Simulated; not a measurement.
Consider a 16-atom cell of (Ti,Al)(N,C) started in the rock salt structure, site fractions Ti 0.375, Al 0.625, N 0.625, C 0.375, short-range order -0.07 in the first shell of the mixed sites (0 is random, a negative value favours unlike neighbours), space group Cm at the end. Its start:

```yaml
crystal:
  lattice:
    - [0.00000, 4.21136, 4.21136]
    - [4.24246, -0.02186, 4.23322]
    - [4.22123, 4.21199, -0.00063]
  atoms:
    - { symbol: Al, position: [0.99605, 0.01151, 0.99639] }
    - { symbol: Al, position: [0.99688, 0.00320, 0.49832] }
    - { symbol: Ti, position: [0.99619, 0.51122, 0.00242] }
    - { symbol: Al, position: [0.99861, 0.49813, 0.50466] }
    - { symbol: Al, position: [0.49703, 0.00644, 0.99950] }
    - { symbol: Al, position: [0.50161, 0.00320, 0.49832] }
    - { symbol: Ti, position: [0.49017, 0.51122, 0.00242] }
    - { symbol: Ti, position: [0.49695, 0.50924, 0.49685] }
    - { symbol: N, position: [0.25226, 0.24282, 0.25266] }
    - { symbol: N, position: [0.25209, 0.23788, 0.74858] }
    - { symbol: C, position: [0.25124, 0.74792, 0.25017] }
    - { symbol: C, position: [0.25109, 0.74962, 0.74819] }
    - { symbol: N, position: [0.75603, 0.23095, 0.25698] }
    - { symbol: N, position: [0.76145, 0.23788, 0.74858] }
    - { symbol: C, position: [0.75066, 0.74792, 0.25017] }
    - { symbol: N, position: [0.75169, 0.75085, 0.74578] }
```

The numbers are results of r2SCAN (plane waves to 500 eV, PAW), not measurements. No spin–orbit coupling; the runs are not spin-polarised. Its k-point mesh 6×6×6, Fermi–Dirac width 0.05 eV.

Question: Predict the alloy's volume and bond lengths.

Answer: 
| Item | Value |
|---|---|
| volume per atom | 9.19 Å³ |
| Al–N bonds | 2.069 Å on average, from 2.041 to 2.115 (19) |
| Al–C bonds | 2.111 Å on average, from 2.096 to 2.123 (11) |
| N–Ti bonds | 2.166 Å on average, from 2.104 to 2.247 (11) |
| C–Ti bonds | 2.033 Å on average, from 2.006 to 2.045 (7) |
| structure type | still rock salt, with distorted octahedra |
